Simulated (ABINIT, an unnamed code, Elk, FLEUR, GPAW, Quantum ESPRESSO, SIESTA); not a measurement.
# Code comparison for CaF₂ (Fm-3m, 3 atoms in the cell)

Self-consistent single point.

```
CELL_PARAMETERS angstrom
      0.00000     2.76630     2.76630
      2.76630     0.00000     2.76630
      2.76630     2.76630     0.00000
ATOMIC_POSITIONS crystal
  Ca 0.00000 0.00000 0.00000
  F  0.75000 0.75000 0.75000
  F  0.25000 0.25000 0.25000
```

Shared settings, as the unnamed code writes them: kpoints.mp_grid.grid = 4 4 4; scf.occupations.method = fixed. Potentials and cutoffs stand in the table.

| code | model | gap on the mesh (eV) | cutoff |
|---|---|---|---|
| Quantum ESPRESSO | PBE, SSSP 1.1.2 efficiency (PBE) pseudopotentials | 7.064 | 40 Ry |
| GPAW | PBE, GPAW PAW datasets PBE (gpaw-data 1.0.1) | 7.059 | 900 eV |
| Elk | PBE, all-electron FP-LAPW, Elk's shipped species files, APW+lo basis with extra local orbitals | 7.087 | rgkmax 8 |
| ABINIT | PBE, PAW (JTH v2.0 PBE PAW) | 7.062 | 24 Ha |
| unnamed code | PBE, PAW files | 7.072 | default |
| SIESTA | GGA PBE, numerical atomic orbitals DZP, PseudoDojo PBE standard norm-conserving potentials (rewritten from UPF to PSML) | 6.543 | grid 350 Ry |
| FLEUR | PBE, all-electron FLAPW (FLEUR), scalar-relativistic valence | 7.203 | Kmax 4 1/bohr |

Gaps are read on the mesh.

The spread over the programs that give each value: gap on the mesh within 0.660 eV.

SIESTA uses small atom-centred bases, whose incompleteness enters pressures, forces and empty levels differently from a plane-wave cutoff. Elk and FLEUR treat all electrons, but the usual bases taken here (sphere radii, linearisation, local orbitals, empty states) were not tested for convergence, so the values are no reference for the others. In the gap, SIESTA (by 0.520) and FLEUR (by 0.140) lie more than 0.12 eV from the median of the plane-wave programs.

On the base mesh (7 7 7) the same programs gave: unnamed-code gap on the mesh 7.101 eV; Quantum ESPRESSO pressure -1.32 GPa, gap on the mesh 7.092 eV; ABINIT pressure -1.28 GPa, gap on the mesh 7.091 eV; GPAW gap on the mesh 7.086 eV; Elk gap on the mesh 7.115 eV; FLEUR gap on the mesh 7.235 eV; SIESTA pressure -0.37 GPa, gap on the mesh 6.564 eV.

The starting cell comes from a database of computed structures (which also holds hypothetical and non-ambient phases and stackings), without a prior relaxation at this level. Its lattice was rescaled by a random factor within 2.5 % of one.

Left out of this page: CP2K (on another mesh).

Keys are those of the unnamed code.
